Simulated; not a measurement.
Reference: hypothetical litharge-type monolayer of SnSe (P4/nmm; the known monolayer is puckered instead), PBEsol, rigid bands (plane waves, PAW, scalar-relativistic); axes and stresses refer to this cell.

```
SnSe
1.0
    5.08264     0.00000     0.00000
    0.00000     5.08264     0.00000
    0.00000     0.00000    18.79633
Sn Se
2 2
Direct
  0.50000   0.00000   0.56505
  0.00000   0.50000   0.43495
  0.00000   0.00000   0.50000
  0.50000   0.50000   0.50000
```

- band gap = 1.07 eV
- electron conductivity mass = 0.94 mₑ
- hole conductivity mass = 0.42 mₑ

Task: Change: biaxial strain +3 %. What happens to band gap, electron conductivity mass, hole conductivity mass?

Result: band gap rises to 1.16 eV; electron conductivity mass falls to 0.58 mₑ; hole conductivity mass moves little, to 0.42 mₑ.

Masses are for dilute carriers at 300 K, harmonic means over directions unless an axis is named. Spin-orbit coupling is left out unless a row names it; hole values in particular can change with it. The structure type is held under load, also where the real crystal would transform.
